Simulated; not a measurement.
How the smallest direct gap on the k points sampled of Rb2Te (Fm-3m, No. 225; start mp-441) moves with the method

No measured value is used here.

```tsv
level (code)	value (eV)
LDA	1.97
PBEsol+SOC	…
HSE06+SOC	2.76
PBE0	3.65
```

Q: Fill in the missing entries.

A: 
- PBEsol+SOC, value (eV): 1.95

Computed values are for a static lattice. Levels without +SOC have no spin–orbit coupling; where heavier elements are present it shifts gaps, mostly down, and can invert bands.  Values are at the PBEsol cell. Cutoffs and k meshes differ between the levels. The program's density-functional and Hartree–Fock values are scalar-relativistic unless marked +SOC, with PAW data made under PBE.

A start named mp-… is a Materials Project structure, which can be a computed phase never made.
